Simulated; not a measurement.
# NaCl, response to strain

Consider NaCl in the rock salt structure (space group Fm-3m, No. 225).

```
NaCl
1.0
    0.00000     2.84777     2.84777
    2.84777     0.00000     2.84777
    2.84777     2.84777     0.00000
Na Cl
1 1
Direct
  0.00000   0.00000   0.00000
  0.50000   0.50000   0.50000
```

Cartesian axes are those of the cell as printed.

Strains are applied to the cell and any free atomic positions relax; under biaxial strain the out-of-plane vector relaxes too.

The values are results of PBE, spin-orbit coupling left out, not measurements.

| biaxial strain, plane normal [001], relaxed out of plane (%) | band gap (eV) |
|---|---|
| -3 | 5.15 |
| -2.5 | 5.12 |
| -2 | ? |
| -1.5 | 5.07 |
| -1 | 5.04 |
| -0.5 | 5.02 |
| 0 | 5.00 |

Q: Fit E_g = E₀ + Dε (ε in %) to the rows shown and predict the withheld row.

A: Least squares on the printed values gives E₀ = 5.00 eV, D = -50.4 meV per % of strain (largest residual 0.01 eV); this predicts 5.10 eV, and the run gives 5.10 eV, in agreement.

Stability against distortions was not tested.
